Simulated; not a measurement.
**A computed series for ZnCu2SnS4: pressure series**

Base system: ZnCu2SnS4 (space group I-4, No. 82; a = 5.414 Å, c = 10.823 Å).

Cell and atoms are relaxed at each pressure.

Level of theory: r2SCAN, PAW, cutoff 500 eV, no SOC, earlier PAW set.

```csv
P (GPa),V (Å³/atom)
0.30,19.754
0.70,19.655
1.50,19.465
3.00,19.133
5.00,18.736
7.50,18.297
```

A third-order Birch–Murnaghan fit to these points gives V₀ = 19.83 Å³/atom, B₀ = 77 GPa and B₀′ = 4.7. At pressure 7.5 GPa the volume is 92.3 % of V₀.

Between the base and pressure 7.5 GPa the gap moves from 0.47 eV to 0.73 eV, a mean slope of 34 meV/GPa.

Load acts through the strain it causes; cell and atoms are relaxed under it. Stability against distortions was not tested. No other phases were tried under pressure. All final runs are without spin polarisation.
